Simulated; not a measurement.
Subject: the energy of configuration A over configuration B. The value is E(A) − E(B).

Cell A: a slab of Si (diamond, Fd-3m) cut along (111), 74 atoms, hexagonal cell of 11.50 Å (114.5 Å²), symmetry Cm within 0.02 Å, 10.2 Å thick under 16 Å of vacuum, in-plane vectors held at the crystal's; planes from bottom to top: H9 | Si9 × 4 | Si9H | Si8 | Si | H9F, its two faces unlike (dipole correction applied); added, foreign or displaced atoms, above the top plane and below the bottom plane and within the planes: SiHF bound through Si to 2 Si at 2.35 Å; 18 times H bound to 1 Si at 1.50 Å; spin state with PBE: run without spin, k-point mesh 2×2×1.
```
CELL_PARAMETERS angstrom
     11.50062     0.00000     0.00000
      5.75031     9.95983     0.00000
      0.00000     0.00000    26.56386
ATOMIC_POSITIONS crystal
  Si 0.99867 0.00043 0.35868
  Si 0.11075 0.11027 0.38786
  Si 0.11213 0.10808 0.47636
  Si 0.21977 0.22347 0.50517
  Si 0.21565 0.22553 0.59348
  Si 0.98692 0.01124 0.62098
  Si 0.00475 0.33099 0.35699
  Si 0.11075 0.44571 0.38787
  Si 0.11213 0.44651 0.47637
  Si 0.22313 0.55833 0.50707
  Si 0.21240 0.55969 0.59608
  Si 0.99138 0.33766 0.62059
  Si 0.99867 0.66762 0.35868
  Si 0.10947 0.77862 0.38795
  Si 0.10874 0.77899 0.47634
  Si 0.22313 0.88527 0.50707
  Si 0.21242 0.89461 0.59607
  Si 0.98689 0.66855 0.62099
  Si 0.33109 0.00105 0.35739
  Si 0.44175 0.11249 0.38630
  Si 0.44128 0.11272 0.47470
  Si 0.55236 0.22384 0.50415
  Si 0.54783 0.22581 0.59250
  Si 0.32692 0.00391 0.62309
  Si 0.33109 0.33458 0.35739
  Si 0.44218 0.44535 0.38608
  Si 0.44351 0.44565 0.47441
  Si 0.56424 0.55125 0.49844
  Si 0.56137 0.55268 0.58540
  Si 0.32692 0.33588 0.62309
  Si 0.33053 0.66809 0.35791
  Si 0.44218 0.77919 0.38607
  Si 0.44350 0.77757 0.47441
  Si 0.55236 0.89051 0.50415
  Si 0.54783 0.89307 0.59251
  Si 0.25984 0.70345 0.64376
  Si 0.66391 0.00140 0.35728
  Si 0.77526 0.11196 0.38622
  Si 0.77475 0.11215 0.47452
  Si 0.88710 0.22308 0.50258
  Si 0.87825 0.23004 0.59057
  Si 0.65927 0.00372 0.62155
  Si 0.66428 0.33336 0.35646
  Si 0.77971 0.44350 0.38147
  Si 0.78424 0.44124 0.46933
  Si 0.88709 0.55654 0.50259
  Si 0.87824 0.55842 0.59058
  Si 0.65738 0.33888 0.62014
  Si 0.66428 0.66908 0.35646
  Si 0.77526 0.77950 0.38622
  Si 0.77474 0.77982 0.47452
  Si 0.88541 0.89065 0.50488
  Si 0.88197 0.89237 0.59324
  Si 0.65736 0.67047 0.62015
  H  0.00100 0.99883 0.30206
  H  0.98184 0.01829 0.67747
  H  0.01904 0.32386 0.30063
  H  0.98835 0.33918 0.67717
  H  0.00101 0.66686 0.30206
  H  0.98172 0.66654 0.67748
  H  0.32840 0.00334 0.30080
  H  0.33139 0.00461 0.67962
  H  0.32839 0.33498 0.30080
  H  0.33141 0.33064 0.67963
  H  0.32753 0.66958 0.30131
  H  0.15281 0.75709 0.68381
  H  0.66298 0.00187 0.30067
  H  0.65875 0.00398 0.67815
  H  0.66011 0.33027 0.29991
  H  0.65827 0.34508 0.67655
  H  0.66012 0.67632 0.29990
  H  0.65832 0.66333 0.67656
  F  0.39497 0.63593 0.67887
  H  0.41079 0.62788 0.58931
```

Cell B: a slab of Si (diamond, Fd-3m) cut along (111), 74 atoms, hexagonal cell of 11.50 Å (114.5 Å²), symmetry P1 within 0.02 Å, 11.5 Å thick under 15 Å of vacuum, in-plane vectors held at the crystal's; planes from bottom to top: H9 | Si9 × 6 | H9 | H | F, its two faces unlike (dipole correction applied); added, foreign or displaced atoms, above the top plane and below the bottom plane: 17 times H bound to 1 Si at 1.50 Å; H bound to 1 Si at 1.52 Å; HF with no bond to the solid, its H pointing at a surface H and 2.78 Å from the nearest Si; spin state with PBE: run without spin, k-point mesh 2×2×1.
```
CELL_PARAMETERS angstrom
     11.50062     0.00000     0.00000
      5.75031     9.95983     0.00000
      0.00000     0.00000    26.09696
ATOMIC_POSITIONS crystal
  Si 0.00140 0.99975 0.36197
  Si 0.11247 0.11087 0.39127
  Si 0.11247 0.11091 0.48116
  Si 0.22361 0.22207 0.51111
  Si 0.22356 0.22185 0.60096
  Si 0.00111 0.99979 0.63060
  Si 0.00142 0.33298 0.36183
  Si 0.11252 0.44417 0.39104
  Si 0.11252 0.44409 0.48091
  Si 0.22358 0.55522 0.51095
  Si 0.22289 0.55447 0.60081
  Si 0.00154 0.33317 0.63043
  Si 0.00134 0.66655 0.36194
  Si 0.11249 0.77758 0.39131
  Si 0.11244 0.77769 0.48121
  Si 0.22365 0.88873 0.51129
  Si 0.22325 0.88993 0.60124
  Si 0.00098 0.66653 0.63038
  Si 0.33473 0.99971 0.36201
  Si 0.44591 0.11078 0.39130
  Si 0.44593 0.11071 0.48121
  Si 0.55701 0.22187 0.51125
  Si 0.55710 0.22176 0.60114
  Si 0.33486 0.00029 0.63088
  Si 0.33489 0.33297 0.36193
  Si 0.44591 0.44415 0.39127
  Si 0.44603 0.44407 0.48118
  Si 0.55716 0.55525 0.51117
  Si 0.55836 0.55485 0.60110
  Si 0.33490 0.33260 0.63041
  Si 0.33476 0.66646 0.36206
  Si 0.44587 0.77756 0.39138
  Si 0.44594 0.77763 0.48129
  Si 0.55702 0.88864 0.51149
  Si 0.55695 0.88853 0.60144
  Si 0.33459 0.66605 0.62867
  Si 0.66808 0.99974 0.36197
  Si 0.77919 0.11084 0.39128
  Si 0.77920 0.11085 0.48118
  Si 0.89029 0.22193 0.51130
  Si 0.89038 0.22201 0.60122
  Si 0.66808 0.99970 0.63062
  Si 0.66810 0.33303 0.36195
  Si 0.77927 0.44411 0.39120
  Si 0.77937 0.44405 0.48109
  Si 0.89045 0.55525 0.51105
  Si 0.89031 0.55514 0.60089
  Si 0.66814 0.33281 0.63055
  Si 0.66804 0.66643 0.36201
  Si 0.77914 0.77757 0.39129
  Si 0.77906 0.77761 0.48119
  Si 0.89022 0.88865 0.51125
  Si 0.89012 0.88875 0.60113
  Si 0.66877 0.66636 0.63080
  H  0.00143 0.99963 0.30435
  H  0.00139 0.99958 0.68820
  H  0.00145 0.33273 0.30420
  H  0.00161 0.33342 0.68803
  H  0.00115 0.66702 0.30431
  H  0.00160 0.66596 0.68798
  H  0.33480 0.99960 0.30438
  H  0.33362 0.00151 0.68836
  H  0.33534 0.33269 0.30430
  H  0.33438 0.33331 0.68801
  H  0.33479 0.66657 0.30443
  H  0.33192 0.66306 0.68691
  H  0.66806 0.99980 0.30435
  H  0.66832 0.00000 0.68821
  H  0.66798 0.33299 0.30433
  H  0.66773 0.33340 0.68816
  H  0.66780 0.66660 0.30438
  H  0.67007 0.66482 0.68827
  F  0.43474 0.76247 0.74640
  H  0.39681 0.72503 0.72444
```

Plane-wave PAW calculations with the program, its default PAW set, cutoff 420 eV, 500 eV for r2SCAN. The structures are at rest with PBE+D3(BJ), within the held lattices; other levels are single points on them. Neutral cells; Fermi-Dirac smearing of at most 0.05 eV in the solids, energies taken to zero width. The lattices are those relaxed with PBE+D3(BJ), so at other levels the solids can be strained, which adds to the spread. Larger cells are relaxed from a start prepared with the learned potential CHGNet till forces fall under 0.03 eV/Å, which some starts already meet. A dispersion term (D3(BJ), or D4 for r2SCAN) was computed beside these levels and is taken off wherever the name lacks it. Static lattices, no vibrational contributions. The structures are the rest points that the relaxations reached, not proven lowest. Values are for these cell sizes. Cell A has symmetry Cm within 0.02 Å and got no random move, so less symmetric positions, which may lie lower, weren't tried.

Problem. Give the value at the level PBE+D3(BJ).

Solution. -0.08 eV for A less B, so A lies lower.

Problem. How does the value move with the functional?

Solution. 
```csv
Functional,value (eV),less PBE+D3(BJ)
PBE,-0.04,0.04
r2SCAN,-0.19,-0.11
r2SCAN+D4,-0.21,-0.13
HSE06,-0.03,0.05
```

The levels shown span 0.18 eV, from r2SCAN+D4 (-0.21) to HSE06 (-0.03).
